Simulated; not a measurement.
Consider a 16-atom cell of (Zn,Cd)S started in the wurtzite structure, site fractions Zn 0.750, Cd 0.250, short-range order -0.11 in the first shell of the mixed sites (0 is random, a negative value favours unlike neighbours), space group Pmc2_1 at the end, an ordered arrangement that its symmetry holds. Its start:

```yaml
crystal:
  lattice:
    - [7.88000, 0.00000, 0.00000]
    - [0.00000, 6.82589, 0.00000]
    - [0.00000, 0.00000, 6.44988]
  atoms:
    - { symbol: Cd, position: [0.00000, 0.32830, 0.99908] }
    - { symbol: Zn, position: [0.50000, 0.33551, 0.00197] }
    - { symbol: Zn, position: [0.25797, 0.83588, 0.00086] }
    - { symbol: Zn, position: [0.74203, 0.83588, 0.00086] }
    - { symbol: Zn, position: [0.25797, 0.16412, 0.50086] }
    - { symbol: Zn, position: [0.74203, 0.16412, 0.50086] }
    - { symbol: Zn, position: [0.50000, 0.66449, 0.50197] }
    - { symbol: Cd, position: [0.00000, 0.67170, 0.49908] }
    - { symbol: S, position: [0.00000, 0.31199, 0.39353] }
    - { symbol: S, position: [0.50000, 0.33801, 0.37265] }
    - { symbol: S, position: [0.26615, 0.84145, 0.36752] }
    - { symbol: S, position: [0.73385, 0.84145, 0.36752] }
    - { symbol: S, position: [0.26615, 0.15855, 0.86752] }
    - { symbol: S, position: [0.73385, 0.15855, 0.86752] }
    - { symbol: S, position: [0.50000, 0.66199, 0.87265] }
    - { symbol: S, position: [0.00000, 0.68801, 0.89353] }
```

The mixing enthalpy is taken against the end members in the wurtzite type (which need not be the stable form of ZnS), relaxed in the same cell and mesh.

Method: PBE (plane waves to 420 eV, PAW). Scalar-relativistic, without spin–orbit coupling; PBE gaps are too small against experiment. Its k-point mesh 3×4×4, Fermi–Dirac width 0.01 eV.

```
end member  weight  volume per atom (Å³)  PBE gap (eV)
----------  ------  --------------------  ------------
ZnS          0.750                 20.18          2.08
CdS          0.250                 25.99          1.12
```

Q: Predict the alloy's volume, bond lengths, mixing enthalpy and gap.

A: 
* **volume per atom**: 21.50 Å³
* **S–Zn bonds**: 2.366 Å on average, from 2.353 to 2.381 (24)
* **Cd–S bonds**: 2.547 Å on average, from 2.541 to 2.553 (8)
* **mixing enthalpy per site of the mixed sublattice**: 16 meV
* **departure of the mean lattice parameter from Vegard's line**: under 0.15 %, inside the noise of the relaxations
* **PBE gap over the mesh and listed points off it**: 1.74 eV
* **gap bowing from this cell (PBE)**: 0.5 eV
